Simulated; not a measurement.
**Unnamed-code run on ZrSiO₄ (I4_1/amd, 12 atoms in the cell): self-consistent single point**

Method: PBE, PAW files (plane waves; the unnamed code).

Input as run:

Unnamed-code input:
```yaml
crystal:
  lattice:
    - [-3.290060, 3.290060, 2.979679]
    - [3.290060, -3.290060, 2.979679]
    - [3.290060, 3.290060, -2.979679]
  atoms:
    - { symbol: Zr, position: [0.000000, 0.000000, 0.000000] }
    - { symbol: Zr, position: [0.750000, 0.250000, 0.500000] }
    - { symbol: Si, position: [0.500000, 0.500000, 0.000000] }
    - { symbol: Si, position: [0.250000, 0.750000, 0.500000] }
    - { symbol: O, position: [0.136680, 0.320700, 0.815980] }
    - { symbol: O, position: [0.070700, 0.754720, 0.684020] }
    - { symbol: O, position: [0.504720, 0.320700, 0.184020] }
    - { symbol: O, position: [0.070700, 0.386680, 0.315980] }
    - { symbol: O, position: [0.613320, 0.929300, 0.684020] }
    - { symbol: O, position: [0.679300, 0.863320, 0.184020] }
    - { symbol: O, position: [0.245280, 0.929300, 0.315980] }
    - { symbol: O, position: [0.679300, 0.495280, 0.815980] }
basis:
  ecutwfc: 420.0
kpoints:
  mp_grid: { grid: [6, 6, 6] }
hamiltonian:
  xc: pbe
  pseudopotentials: { paw: { folder: ./paw }, kind: paw }
scf:
  occupations: { method: gaussian, width: 0.01 }
output:
  forces: true
  eigenvalues: true
  stress: true
```

Output (repeated stretches shortened):

```
WARN dft: RAYON_NUM_THREADS=1 ignored (pool sized by the plan → 1); use --threads N
Pseudopotentials: kind: paw
Pseudopotential: Zr, paw, valence charge 12
Pseudopotential: Si, paw, valence charge 4
Pseudopotential: O, paw, valence charge 6
Crystal: 12 atoms, lattice volume = 129.014 Å³
Basis set: ecut = 420 eV, 2529 PW (Γ), exchange–correlation on 80×80×80 points (8 copies of the dense FFT grid, shifted against one another)
Bands: 52, of which v1, the nominal top of the filled ones, is band 40 counted from 1 (39 counted from 0)
Symmetry: 16 space group operations
Space group: I41/amd (ITA 141), of the structure as read, at distance tolerance 5.1e-5 Å
k-points: 30 of 216
Initial density: superposition of atomic densities (chi_scale 0.1, normalization cell, long waves kept (reshape's long-wave potential 0.02 eV rms))
Initial wavefunctions: pseudopotential atomic-orbital guess
Eigensolver: davidson
Functional: x = pbe(κ = 0.804, μ = 0.2195149727645171), c = pbe(β = 0.06672455060314922)
SCF iter   1: F=—  HF=-14199.526536 eV  |F-HF|=—  |Δ(HF+E_count)|=         —  Δρ=9.25e-2  dr2=1.23e1  ethr=3.10e-3  ⟨swp⟩=6.1  Hψ=6356  notcnv=0  defer=24
all-band conjugate gradients solve this SCF's bands
preconditioner: auto → Resta (q_TF=auto, 2.519 Å⁻¹)
SCF iter   2: F=—  HF=-14196.739130 eV  |F-HF|=—  |Δ(HF+E_count)|=    2.79e0  Δρ=4.10e-2  dr2=2.19e0  ethr=3.10e-3  ⟨swp⟩=2.6  Hψ=2995  notcnv=0  defer=152
SCF iter   3: F=—  HF=-14196.410514 eV  |F-HF|=—  |Δ(HF+E_count)|=   3.29e-1  Δρ=1.76e-2  dr2=4.13e-1  ethr=2.74e-3  ⟨swp⟩=2.9  Hψ=2274  notcnv=0  defer=152
SCF iter   4: F=—  HF=-14196.374394 eV  |F-HF|=—  |Δ(HF+E_count)|=   3.61e-2  Δρ=2.49e-3  dr2=9.89e-3  ethr=5.17e-4  ⟨swp⟩=2.4  Hψ=2337  notcnv=0  defer=152
SCF iter   5: F=—  HF=-14196.379609 eV  |F-HF|=—  |Δ(HF+E_count)|=   5.22e-3  Δρ=4.96e-4  dr2=2.70e-4  ethr=1.24e-5  ⟨swp⟩=3.1  Hψ=2763  notcnv=0  defer=149
SCF iter   6: F=—  HF=-14196.379822 eV  |F-HF|=—  |Δ(HF+E_count)|=   2.13e-4  Δρ=8.38e-5  dr2=6.97e-6  ethr=3.38e-7  ⟨swp⟩=2.0  Hψ=2365  notcnv=0  defer=149
SCF iter   7: F=—  HF=-14196.379794 eV  |F-HF|=—  |Δ(HF+E_count)|=   2.76e-5  Δρ=1.32e-5  dr2=1.94e-7  ethr=8.72e-9  ⟨swp⟩=2.0  Hψ=2678  notcnv=0  defer=149
SCF iter   8: F=-14196.379795 eV  HF=-14196.379794 eV  |F-HF|=1.23e-8  |Δ(HF+E_count)|=   2.82e-7  Δρ=2.60e-6  dr2=7.36e-9  ethr=1.25e-10  ⟨swp⟩=11.8  Hψ=7673  notcnv=0
SCF 1 converged in 8 iterations: F = -14196.379795 eV  dr2 = 7.36e-9
SCF converged after 8 iterations
Free energy (F): -14196.379795 eV
Harris-Foulkes:  -14196.379794 eV  (|F-HF|=1.23e-8)
Internal energy: -14196.379795 eV  (E = F + TS)
E sigma→0 (E₀):  -14196.379795 eV
Fermi energy:    10.613308 eV
--- Per-component energies (eV) ---
  E_band       = -255.542254
  E_kinetic    = 2095.436457
  E_local      = -4199.730402  (includes V_loc(G=0)·N_el)
  E_nonlocal   = 607.136003
  E_hartree    = 1495.088814
  E_xc         = -1005.011769
  E_vxc        = -1205.110302  (∫ρ·V_xc dr)
  E_paw        = -8256.554349  (= ΣΔE_a)
  E_vpaw       = -543.457125  (= ΣTr[D̂ρ^β])
  E_aug_tail   = 0.006279  (compensation charges beyond the density's cutoff)
  E_ewald      = -4932.750828
  E_smearing   = -0.000000  (= −TS)
  E_closure    = -0.000000  (closes the sum)
  Σ components = -14196.379795   (vs F -14196.379795, Δ=0.00e0)
--- Forces (eV/Å), atoms counted from 1 ---
  atom   1  Zr    -0.00000000    -0.00000000    -0.00000000
  atom   2  Zr     0.00000000    -0.00000000     0.00000000
  atom   3  Si     0.00000000     0.00000000     0.00000000
  atom   4  Si    -0.00000000    -0.00000000    -0.00000000
  atom   5  O     -0.00000000    -0.41293885    -0.27308061
  atom   6  O      0.41293885     0.00000000    -0.27308061
  atom   7  O     -0.00000000     0.41293885    -0.27308061
  atom   8  O     -0.41293885    -0.00000000    -0.27308061
  atom   9  O      0.00000000     0.41293885     0.27308061
  atom  10  O      0.41293885     0.00000000     0.27308061
  atom  11  O      0.00000000    -0.41293885     0.27308061
  atom  12  O     -0.41293885    -0.00000000     0.27308061
  max |Σ_I F_I| component: 2.78e-16 eV/Å
--- Stress (GPa, compression-positive) ---
        9.526039       0.000000       0.000000
        0.000000       9.526039      -0.000000
        0.000000       0.000000      10.497710
  P = ⅓ Tr σ = 9.8499 GPa (98.499 kbar)
  The stress holds the Pulay correction. Without it, at fixed plane waves, as pw.x and ABINIT print it: P = 9.4380 GPa
--- Band table (eV; the first three rows and the last of 30) ---
  k-point 0: bands = ["-39.3016", "-39.2710", "-17.6094", "-17.6094", "-17.4782", "-17.4275", "-17.3063", "-17.3063", "-10.8619", "-9.9689", "-9.0574", "-8.8532", "-8.4955", "-8.4955", "-8.2889", "-8.2889", "0.7983", "2.3902", "2.4330", "2.9254", [...]
  k-point 1: bands = ["-39.2996", "-39.2731", "-17.6201", "-17.5922", "-17.4663", "-17.4436", "-17.3305", "-17.2909", "-10.7583", "-9.9674", "-9.0077", "-8.8355", "-8.5543", "-8.5268", "-8.3946", "-8.3422", "1.0096", "2.5269", "2.6083", "2.8986", [...]
  k-point 2: bands = ["-39.2940", "-39.2787", "-17.6217", "-17.5433", "-17.5351", "-17.3930", "-17.3767", "-17.2863", "-10.4894", "-10.0043", "-8.8707", "-8.7832", "-8.6796", "-8.6176", "-8.6060", "-8.4864", "1.5643", "2.6519", "3.0074", "3.0329", [...]
  k-point 29: bands = ["-39.2863", "-39.2863", "-17.6325", "-17.6325", "-17.4562", "-17.4562", "-17.2879", "-17.2879", "-10.3812", "-10.3812", "-9.0077", "-9.0077", "-8.3995", "-8.3995", "-8.3952", "-8.3952", "1.3672", "1.3672", "3.2360", "3.2360", [...]
```

The run converged in 8 iterations.

The starting cell comes from a database of computed structures (which also holds hypothetical and non-ambient phases and stackings), without a prior relaxation at this level. Its lattice was rescaled by a random factor within 2.5 % of one. With a pressure of about 10 GPa the cell is away from its equilibrium volume at this level. The unnamed code's pressure includes its estimate of the finite-basis (Pulay) stress.
